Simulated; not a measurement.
Base system: ZnSe in the zinc blende structure (space group F-43m, No. 216; a = 5.733 Å). Axes: x, y, z lie along the cube axes.

Calculations: unnamed code, PBE, PAW, cutoff 420 eV, no spin-orbit coupling.

Now apply this change: uniaxial strain ε_zz = −3.34 %, all other strain components held at zero; the atoms relax in the strained cell.

Question: Predict the stress tensor and what it implies for the stiffness.

Answer: Stress of the strained cell less that of the base (GPa, compression positive):
```
   1.70    0.00    0.00
   0.00    1.70    0.00
   0.00    0.00    2.77
```

Then −Δσ_ii/ε with ε = -0.0334 gives secant stiffness values (nonlinear terms included at this strain): C33 ≈ 83 GPa, C13 ≈ 51 GPa and C23 ≈ 51 GPa.

As a check, the harmonic strain energy −½ V₀ Δσ:ε is 6.8 meV/atom; the computed energy rise is 6.7 meV/atom.

Whether these cells are dynamically stable was not tested.
